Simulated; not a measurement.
## BAs under a change: pressure 30 GPa

Start from BAs in the zinc blende structure (space group F-43m, No. 216; a = 4.809 Å).

One thing is altered: cell and atoms relaxed at a pressure of 30 GPa.

Computed with PBE (plane waves to 420 eV, PAW, without spin-orbit coupling), earlier PAW set. Settings: 12×12×12 k-points, 0.05 eV Fermi–Dirac smearing.

```tsv
quantity	base	changed	shift
volume per atom	13.91 Å³	11.80 Å³	-2.100 Å³
density	5.12 g/cm³	6.03 g/cm³	+0.91 g/cm³
lattice parameter a	4.809 Å	4.554 Å	-0.2555 Å
shortest interatomic distance	2.083 Å	1.972 Å	-0.111 Å
enthalpy H = E + PV relative to the base's energy	–	+2.38 eV/atom	–
band gap	1.21 eV	1.03 eV	-0.18 eV
smallest direct gap	3.25 eV	3.48 eV	+0.223 eV
electron mass (principal values)	0.22, 0.22, 1.1 mₑ (off the special points)	0.21, 0.21, 1.1 mₑ (off the special points)	–
```

Final structure:

```xyz
2
Lattice="0.0000 2.2769 2.2769 2.2769 0.0000 2.2769 2.2769 2.2769 0.0000" Properties=species:S:1:pos:R:3 pbc="T T T"
As     3.4154     3.4154     3.4154
B      0.0000     0.0000     0.0000
```

Load acts through the strain it causes; cell and atoms are relaxed under it. Effective masses come from finite differences of ±0.01 Å⁻¹. No phonon test of stability was made. No other phases were tried under pressure.

The program is an electronic-structure code.
